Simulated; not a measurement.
Base system: OsSb$_{2}$ (space group Pnnm, No. 58; a = 5.955 Å, b = 6.688 Å, c = 3.205 Å). Axes: x, y, z lie along a, b, c of the conventional cell.

Perturbation: uniaxial strain ε_yy = +0.89 %, all other strain components held at zero; the atoms relax in the strained cell.

Levels (PAW): PBEsol (420 eV, without spin-orbit coupling); r2SCAN (500 eV, spin-orbit coupling left out).

The geometry is relaxed with PBEsol.

- PBEsol band gap = 0.36 eV
- PBEsol pressure = -1.40 GPa
- PBEsol smallest direct gap = 0.80 eV

How does going to r2SCAN change the band gap, pressure and smallest direct gap?

The band gap increases by 0.205 eV to 0.56 eV; the pressure increases by 2.53 GPa (-1.40 GPa → 1.13 GPa); the smallest direct gap increases by 0.22 eV, from 0.80 eV to 1.02 eV.

Single points use the geometry relaxed with PBEsol. Their cutoffs differ, which shifts pressures a little. With Os and Sb present, leaving out spin-orbit coupling can change the band edges. Whether these cells are dynamically stable was not tested.
